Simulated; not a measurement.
Step 2 of a relaxation of a melt-quenched model of amorphous Si$_{20}$P$_{2}$O$_{45}$. It is a model cell: composition and starting density were chosen by hand, and all elements were melted together.

```
CELL_PARAMETERS angstrom
     10.11636     0.00000     0.00000
      0.00000    10.11636     0.00000
      0.00000     0.00000    10.11636
ATOMIC_POSITIONS crystal
  Si 0.89988 0.48774 0.21105
  Si 0.32742 0.92541 0.33412
  Si 0.91522 0.90243 0.56238
  Si 0.67694 0.28011 0.17951
  Si 0.84335 0.57455 0.92603
  Si 0.21470 0.86245 0.04704
  Si 0.30687 0.32227 0.54160
  Si 0.56767 0.82621 0.17025
  Si 0.13427 0.06091 0.55323
  Si 0.91347 0.85517 0.01434
  Si 0.64031 0.97979 0.67187
  Si 0.27097 0.04595 0.80898
  Si 0.14218 0.71270 0.62600
  Si 0.40256 0.86318 0.61883
  Si 0.82200 0.76804 0.29543
  Si 0.22955 0.34113 0.82194
  Si 0.68329 0.04059 0.97095
  Si 0.01063 0.46773 0.70587
  Si 0.10347 0.50421 0.43487
  Si 0.52139 0.14882 0.42178
  P  0.29784 0.55455 0.03787
  P  0.57669 0.53679 0.04614
  O  0.37835 0.01149 0.69057
  O  0.07344 0.33791 0.77864
  O  0.13302 0.65905 0.47239
  O  0.45172 0.27569 0.49340
  O  0.24735 0.43486 0.44514
  O  0.67378 0.18318 0.05072
  O  0.67723 0.83723 0.28580
  O  0.29684 0.94929 0.93644
  O  0.21255 0.91526 0.19946
  O  0.11364 0.59014 0.72757
  O  0.20131 0.96312 0.44452
  O  0.25870 0.70130 0.01198
  O  0.19574 0.20723 0.53482
  O  0.97565 0.04706 0.52250
  O  0.06764 0.86736 0.98179
  O  0.84615 0.73428 0.92760
  O  0.83713 0.99152 0.97716
  O  0.60281 0.06961 0.53957
  O  0.42237 0.83053 0.22381
  O  0.28654 0.76497 0.67440
  O  0.63519 0.05737 0.81734
  O  0.59368 0.66729 0.11893
  O  0.13779 0.03569 0.71749
  O  0.40793 0.84610 0.46060
  O  0.41412 0.06788 0.33340
  O  0.81946 0.34736 0.21181
  O  0.44711 0.54221 0.96431
  O  0.27897 0.19657 0.87254
  O  0.02126 0.81548 0.64695
  O  0.03821 0.47747 0.29021
  O  0.58088 0.41444 0.13787
  O  0.59583 0.92729 0.04797
  O  0.87542 0.50692 0.78486
  O  0.68584 0.52344 0.94082
  O  0.88266 0.81238 0.43387
  O  0.62536 0.21116 0.31247
  O  0.81325 0.60605 0.28052
  O  0.79012 0.92763 0.65644
  O  0.99499 0.44728 0.54628
  O  0.55307 0.84138 0.67552
  O  0.90712 0.82257 0.17125
  O  0.22760 0.45680 0.94005
  O  0.32079 0.37991 0.69422
  O  0.92573 0.51926 0.05303
  O  0.30595 0.51311 0.17593
```

Level of theory: PBE, scalar-relativistic without spin-orbit coupling (plane waves to 420 eV, PAW). Sampling: the zone centre alone; Fermi-Dirac width 0.02 eV; no spin polarisation.

**Question.** Predict the force on each atom.

**Answer.** 
| atom | Fx | Fy | Fz |
|---|---|---|---|
| Si1 | -0.09 | 0.02 | 0.07 |
| Si2 | -0.02 | -0.10 | -0.06 |
| Si3 | 0.02 | 0.00 | -0.04 |
| Si4 | -0.05 | 0.19 | -0.03 |
| Si5 | -0.16 | -0.06 | -0.01 |
| Si6 | 0.13 | 0.05 | 0.17 |
| Si7 | -0.01 | -0.10 | -0.02 |
| Si8 | -0.07 | -0.11 | 0.06 |
| Si9 | 0.14 | 0.01 | -0.14 |
| Si10 | -0.01 | -0.03 | 0.07 |
| Si11 | -0.11 | -0.02 | -0.04 |
| Si12 | -0.08 | -0.08 | -0.12 |
| Si13 | 0.02 | 0.00 | -0.07 |
| Si14 | -0.09 | -0.10 | -0.15 |
| Si15 | -0.04 | 0.05 | -0.11 |
| Si16 | -0.04 | -0.03 | -0.13 |
| Si17 | 0.06 | -0.04 | 0.03 |
| Si18 | 0.03 | 0.12 | -0.01 |
| Si19 | 0.00 | -0.02 | 0.13 |
| Si20 | -0.05 | -0.06 | 0.02 |
| P21 | 0.37 | 0.01 | -0.15 |
| P22 | 0.18 | -0.11 | 0.04 |
| O23 | 0.12 | 0.13 | 0.07 |
| O24 | 0.01 | -0.02 | 0.00 |
| O25 | -0.04 | -0.02 | -0.01 |
| O26 | -0.03 | 0.04 | 0.01 |
| O27 | 0.05 | 0.04 | -0.03 |
| O28 | 0.03 | -0.04 | 0.03 |
| O29 | 0.02 | 0.04 | 0.07 |
| O30 | -0.02 | 0.05 | 0.00 |
| O31 | -0.04 | 0.05 | -0.02 |
| O32 | -0.03 | -0.04 | -0.02 |
| O33 | -0.11 | 0.12 | 0.18 |
| O34 | -0.12 | -0.08 | -0.06 |
| O35 | -0.05 | 0.06 | -0.01 |
| O36 | -0.07 | -0.02 | 0.01 |
| O37 | -0.02 | 0.01 | -0.09 |
| O38 | -0.01 | -0.02 | -0.03 |
| O39 | 0.01 | 0.05 | -0.02 |
| O40 | 0.02 | 0.02 | 0.02 |
| O41 | 0.10 | -0.03 | -0.13 |
| O42 | -0.05 | 0.01 | 0.02 |
| O43 | 0.01 | 0.00 | 0.01 |
| O44 | -0.02 | 0.18 | 0.06 |
| O45 | 0.02 | 0.05 | 0.09 |
| O46 | 0.05 | -0.03 | 0.05 |
| O47 | 0.07 | 0.02 | 0.04 |
| O48 | 0.03 | -0.02 | -0.04 |
| O49 | -0.26 | 0.04 | 0.01 |
| O50 | 0.02 | 0.05 | 0.02 |
| O51 | 0.01 | 0.00 | 0.04 |
| O52 | 0.07 | 0.02 | -0.03 |
| O53 | -0.06 | -0.04 | 0.04 |
| O54 | -0.03 | -0.06 | -0.02 |
| O55 | 0.03 | 0.01 | 0.01 |
| O56 | 0.13 | -0.02 | -0.05 |
| O57 | -0.07 | -0.05 | 0.05 |
| O58 | 0.05 | 0.01 | -0.02 |
| O59 | 0.05 | -0.01 | 0.01 |
| O60 | 0.05 | 0.02 | 0.05 |
| O61 | 0.02 | -0.02 | 0.03 |
| O62 | 0.01 | 0.00 | 0.01 |
| O63 | 0.01 | -0.06 | -0.01 |
| O64 | -0.05 | -0.03 | -0.02 |
| O65 | -0.03 | 0.02 | 0.02 |
| O66 | 0.08 | 0.05 | 0.00 |
| O67 | -0.07 | -0.05 | 0.18 |
(forces in eV/Å)
